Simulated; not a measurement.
Stackings of CdSe, each relaxed in full; most need not occur in nature. Hexagonality is the share of layers with hexagonal neighbours. Left out are stackings that lost their coordination; one stacking stands for each hexagonality.

Methods: PBE (plane waves to 420 eV, PAW); HSE06 (plane waves to 420 eV, PAW). Geometries and values that name no level are of the first. Spin–orbit coupling is left out; PBE gaps are too small against experiment. HSE06 ran on meshes of its own (6×6×3, 6×6×6); its edges and gaps are taken over the mesh and over extra points off it, mostly where PBE has its edges.

```
polytype (h, c layers)  hexagonality (%)  energy over the cubic stacking (meV/atom)
----------------------  ----------------  -----------------------------------------
3C (c)                                 0                                        0.0
8H (hcccccch)                      25.00                                        0.3
6H (hcchcc)                        33.30                                        0.4
15R (hcchc)                        40.00                                   withheld
4H (hchc)                          50.00                                        0.6
7H (hccchhh)                       57.10                                        0.6
9R (hch)                           66.70                                        0.7
8H (hchhhchh)                      75.00                                        0.8
2H (hh)                            100.0                                        1.1
```

Problem. Fit y = a + b x to the rows shown by least squares, with x the second column and y the third, and predict the withheld row.

Solution. The fit gives a = 0.02 and b = 0.0106, with a root-mean-square miss of 0.03 on the rows shown. At x = 40.00 it predicts 0.4; the run gives 0.5, a miss of -0.1.
